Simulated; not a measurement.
# K2Se: response to strain

The parent structure is K2Se in the anti-fluorite structure (space group Fm-3m, No. 225; a = 7.610 Å). Axes: x, y, z lie along the cube axes.

Strains are applied to the cell and any free atomic positions relax; under biaxial strain the out-of-plane vector relaxes too.

The values are results of Kohn–Sham DFT with the PBEsol functional, run with PAW and 420 eV plane waves, scalar-relativistic without spin-orbit coupling, not measurements.

Notes on the quantities. energy relative to the base: free energy F.

```tsv
biaxial strain, plane normal [111], relaxed out of plane (%)	energy relative to the base (meV/atom)
0	0.0
0.42	0.1
0.83	?
1.25	1.0
1.67	1.8
2.08	2.8
2.5	4.0
```

Problem. Fit ΔE = Aε² + Bε³ (ε in %) to the rows shown and predict the withheld row.

Solution. Least squares on the printed values gives A = 0.654 and B = -0.0052 meV/atom (largest residual 0.0 meV/atom); this predicts 0.4 meV/atom, and the run gives 0.4 meV/atom, in agreement.

Stability against distortions was not tested.
